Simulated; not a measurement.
```
Li
1.0
   33.66085     0.00000     0.16529
   16.83043    14.57558    -1.52894
    0.00000     0.00000     2.97523
Li
72
Cartesian
  4.38133   2.49470  -0.06294
  7.10210   2.49448   1.18268
  0.24507  -0.00597  -0.14693
  3.04329   0.00619   0.91892
  5.77572  -0.00219   2.12463
 35.26785   2.42989   1.97491
 12.52269   2.55415   0.81597
 15.26752   2.55263   2.04938
  8.48327   0.00839   0.39401
 11.19959   0.02149   1.60522
 13.90078   0.06808   2.86407
  9.81595   2.47604   2.42366
 12.71782   7.48854  -1.54236
 15.51143   7.44535  -0.59016
  8.44604   4.97095   0.15125
 11.23794   5.02706   2.06888
 14.00435   5.03669   3.20880
  9.79894   7.46284   1.08835
 20.84962   2.36336   1.21182
 23.70127   2.26815   2.10093
 16.62600   0.05317   1.10163
 19.39187   0.00186   2.23296
 22.23355  -0.06614   3.18360
 18.03704   2.48526   3.18173
 21.10791   7.17326  -1.66070
 23.88004   7.11180  -0.60289
 16.77401   4.97303   1.28410
 19.56505   4.83455   2.25423
 22.36680   4.70157   3.18367
 18.31347   7.31303   0.34423
 21.24684  12.09061  -1.49290
 23.97532  12.07986  -0.28349
 17.01404   9.78540  -1.60656
 19.82438   9.65975  -0.60921
 22.59030   9.59521   0.51383
 18.48061  12.14226   0.34821
 29.53110   2.32374   0.34274
 32.42769   2.32966   1.05680
 25.15666  -0.06661   0.91793
 28.07036  -0.01966   1.57428
 31.00185  -0.02518   2.20888
 26.59999   2.32428   2.80811
 29.44259   7.16290  -0.49175
 32.19609   7.14821   0.77452
 25.15938   4.66018   1.15813
 28.07279   4.68200   1.53645
 30.96309   4.68370   2.07631
 26.64751   7.12596   0.55954
 29.39688  12.13701  -0.79943
 32.09748  12.14518   0.45756
 25.32990   9.59533  -1.24326
 28.03749   9.66980   0.07704
 30.74961   9.64194   1.36046
 26.68019  12.12003   0.97218
 37.77338   7.37540  -0.21900
 40.58038   7.45843   0.65809
 33.76798   4.76623  -0.00296
 36.57027   4.90548   0.93843
  5.69176   4.99325   1.82626
 34.97318   7.23762   1.82200
 37.62748  12.14850  -0.25006
 40.52610  12.17205   0.54659
 33.47599   9.64842  -0.35236
 36.25581   9.71211   0.75974
 39.10091   9.80977   1.68131
 34.82946  12.13778   1.66167
 46.37109  12.21183  -1.13518
 15.63566  12.21496  -0.59785
 41.99547   9.82723  -0.56409
 11.26374   9.82001  -0.20856
 14.16545   9.88021   0.48147
 43.45900  12.16878   1.18202
```

Relaxed with PBE.

Problem. Which line defects does this cell hold, and where do they run?

Solution. Li (bcc), 1/2<111> screw dipole: two lines along the third cell vector, Burgers vector (0.00, 0.00, 2.98) Å and its opposite, glide plane {110}, near (x, y) = (28, 6) Å and (10, 6) Å.
